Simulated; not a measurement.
Start from SrTiO₃ in the cubic perovskite structure (space group Pm-3m, No. 221; a = 3.9070 Å).

Method: r2SCAN, PAW, cutoff 500 eV, no SOC.

Base values:

- Width of the top valence band = 1.06 eV
- Smallest direct gap = 2.63 eV

The change: a hydrostatic pressure of 3 GPa.

Task: Estimate the effect on the width of the top valence band.

Result: The width of the top valence band stays essentially unchanged (1.06 eV against 1.07 eV).

Task: What is the mean deformation potential ΔEg/Δln V of the fundamental gap, which is indirect (R to Γ), over this change?

Result: The mean deformation potential ΔEg/Δln V of the indirect gap amounts to -2.3 eV.

Task: How does this affect the smallest direct gap?

Result: The smallest direct gap grows by 0.025 eV, from 2.63 eV to 2.65 eV.

Load acts through the strain it causes; cell and atoms are relaxed under it. Whether these cells are dynamically stable was not tested. The final runs are not spin-polarised. Many cubic perovskites are stable only at high temperature; tilts and polar distortions were not tested.
